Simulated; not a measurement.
The reference is Ba in the bcc (W type) structure (space group Im-3m, No. 229).

```xyz
1
Lattice="-2.5344 2.5344 2.5344 2.5344 -2.5344 2.5344 2.5344 2.5344 -2.5344" Properties=species:S:1:pos:R:3 pbc="T T T"
Ba     0.0000     0.0000     0.0000
```

The other end (x = 1) is Ca in the bcc (W type) structure (space group Im-3m, No. 229; a model cell): 43.32 Å³/atom, gap zero; this end may not be an ambient phase.

Level of theory: r2SCAN (PAW; 500 eV plane waves; no spin-orbit coupling).

Base values:

```
Item                             Value
-----------------------------  -------
Shortest interatomic distance  4.390 Å
Band gap                          zero
```

One thing is altered: Ca replaces 33.3 % of the Ba, ordered in a cell of 3 atoms (starting symmetry P-3m1) and fully relaxed.

Tabulated Pauling electronegativity and covalent radius: Ba 0.89, 2.15 Å; Ca 1.00, 1.76 Å.

Starting cell:

```yaml
crystal:
  lattice:
    - [-2.43637, 2.43637, 2.43637]
    - [-4.87275, -4.87275, 0.00000]
    - [4.87275, 0.00000, 4.87275]
  atoms:
    - { symbol: Ba, position: [0.00000, 0.00000, 0.00000] }
    - { symbol: Ca, position: [0.66667, 0.33333, 0.66667] }
    - { symbol: Ba, position: [0.33333, 0.66667, 0.33333] }
```

**Question.** What does the calculation give for the shortest interatomic distance, mixing energy, deviation of the volume from the linear and band gap after the change?

**Answer.** The shortest interatomic distance drops by 0.2613 Å to 4.128 Å; the mixing energy amounts to +0.02 eV/atom (to 0.01 eV only: unlike meshes or grids); the deviation of the volume from the linear (Vegard-type) interpolation comes out as -3.4 %; the band gap stays zero.

Each cell is one ordered arrangement of few atoms, which overstates ordering effects compared with a random alloy. Stability against distortions was not tested. This is not the structure that Ca has at room temperature and ambient pressure.
